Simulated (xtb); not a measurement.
xtb 6.7.1, GFN1-xTB: W(O)(NtBu)(NH2)(NMe2) (C[N](C)[W]([NH2])(=[O])=[N]C(C)(C)C), 28 atoms. The geometry is a generated start, not checked to be a minimum at this level.

* **run flags**: --grad
* **method**: GFN1-xTB
* **--acc**: 1 (default)
* **--etemp (K)**: 300 (default)
* **basis functions**: 84
* **valence electrons**: 68

```xyz
28

W      0.6062     0.6564    -0.9544
O      2.2588     0.4182    -0.6554
N     -0.4503    -0.6301    -0.2823
C     -0.2876    -1.8600     0.4160
C      0.6216    -2.7605    -0.4480
C      0.4308    -1.5461     1.7460
C     -1.6263    -2.5660     0.6884
H      0.9045    -3.6660     0.0832
H      0.1036    -3.0340    -1.3660
H      1.5175    -2.1820    -0.7078
H      0.7376    -2.4569     2.2550
H      1.3095    -0.9296     1.5145
H     -0.2310    -0.9806     2.3993
H     -1.4644    -3.5069     1.2089
H     -2.2635    -1.9294     1.2976
H     -2.1364    -2.7639    -0.2515
N      0.2219     0.6668    -2.9352
H      0.8469     1.0868    -3.6303
H     -0.4323     0.0712    -3.4452
N      0.0213     2.3301    -0.0902
C     -1.0557     2.6323     0.8395
C      0.9180     3.4734    -0.2105
H     -0.6586     2.8993     1.8324
H     -1.6584     3.4822     0.4826
H     -1.7052     1.7581     0.9405
H      0.3938     4.3448    -0.6364
H      1.3138     3.7736     0.7743
H      1.7640     3.2187    -0.8649
```

Charge 0 and multiplicity 1 are set for this test and not shown to be the ground state.

One run each on 1 thread. Values of broydamp tried: 0.02, 0.05, 0.1, 0.2, 0.4 (default), 0.6, 0.8, 1.

**Question.** Predict the course of the SCC iterations along this series.

**Answer.** Fewest SCC iterations, within one of each other: 0.2 with 12, 0.4 (default) with 11, 0.6 with 12. The count rises to 19 at 0.02. All converge to one solution.

```tsv
broydamp	SCC iterations	end
0.02	19	same solution
0.05	18	same solution
0.1	15	same solution
0.2	12	same solution
0.4 (default)	11	same solution
0.6	12	same solution
0.8	14	same solution
1	14	same solution
```
